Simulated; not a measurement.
Reference: Si (Fd-3m), PBEsol, finite-displacement electron-phonon coupling, linearised Boltzmann equation (plane waves, PAW, scalar-relativistic); axes and stresses refer to this cell.

```yaml
crystal:
  lattice:
    - [0.00000, 2.71685, 2.71685]
    - [2.71685, 0.00000, 2.71685]
    - [2.71685, 2.71685, 0.00000]
  atoms:
    - { symbol: Si, position: [0.00000, 0.00000, 0.00000] }
    - { symbol: Si, position: [0.25000, 0.25000, 0.25000] }
```

electron mobility at 300 K along x: 1470 cm²/(V·s)

### Question
Change: hydrostatic pressure -3 GPa. What happens to electron mobility at 300 K along x?

### Answer
electron mobility at 300 K along x shrinks to 1350 cm²/(V·s).

Dilute carriers scattered by harmonic phonons alone; a coarser fine mesh moves the values by up to 2 %. Spin-orbit coupling is left out unless a row names it. Stresses and pressures are the targets of the relaxation.  The structure type is held under load, also where the real crystal would transform.
